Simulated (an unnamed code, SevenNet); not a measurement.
For ZnSnP2 (model structure, started from the chalcopyrite type, I-42d, No. 122, 8 atoms in the cell), the machine-learned potential SevenNet-0 (trained on PBE and PBE+U data) gives:

| Item | Value |
|---|---|
| equilibrium lattice constant a | 5.715 Å |
| lattice parameter c | 11.414 Å |

**Question.** What does r²SCAN in the unnamed code (plane waves, PAW) give for the same quantities?

**Answer.** 
- lattice constant a: 5.651 Å (shrinks by 1.1 %)
- lattice parameter c: 11.327 Å (falls by 0.8 %)

Changes are worked out from the printed values.

Unless a cell is named, each level is at its own relaxed cell (SevenNet-0 23.30, r²SCAN 22.61 Å³/atom).

The unnamed code's density-functional and Hartree–Fock values are scalar-relativistic unless marked +SOC, with PAW data made under PBE.

A model structure was made by putting elements into a prototype or built by hand; it is no filed structure, need not be a known phase, and can be a saddle point held by its symmetry.

The unnamed code is an electronic-structure program.
